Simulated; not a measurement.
## H on the 1x1 (10-10) surface of wurtzite AlN (cut with top plane Al + N), one in a 2x1 cell, started at the site 'top Al #2'

Host crystal: wurtzite AlN, with a band gap (PBE, scalar-relativistic without spin-orbit coupling).

The numbers are results of r2SCAN, at the PBE geometry and the start's symmetry (plane waves to 500 eV, PAW), not measurements.

Set-up: 33 atoms, 8.9 Å thick at the start under the adsorbate (thin: gaps and levels are the slab's own); mesh 3x4x1; 0.01 eV smearing; dipole correction on; single point; on the structure that PBE left under its start's symmetry; spin-polarised, ending with about 1.0 μB a cell, a value that depends on the mesh; orders that need a larger cell were not tried, no spin-orbit, no U, no dispersion correction. Its gap by band count is narrow, 0.07 eV on this mesh, and the smearing reaches across it. The program's check for a lower electronic state was not made. It is one chosen start, not shown to be the lowest state of the adsorbate.

- adsorption energy against ½ H2(g) at the same level = 1.71 eV
- change of the step from the bottom to the top vacuum level, against the clean slab = 0.23 eV
- height of the binding atom over the mean of the host atoms within 0.3 Å of the top one = 1.380 Å
- nearest host atoms of the binding atom = Al at 1.97 Å, Al at 1.97 Å, N at 2.40 Å
- note = in the relaxation the adsorbate left its starting site by 2.5 Å

A negative adsorption energy means that the adsorbate is more stable on the surface than in its reference.
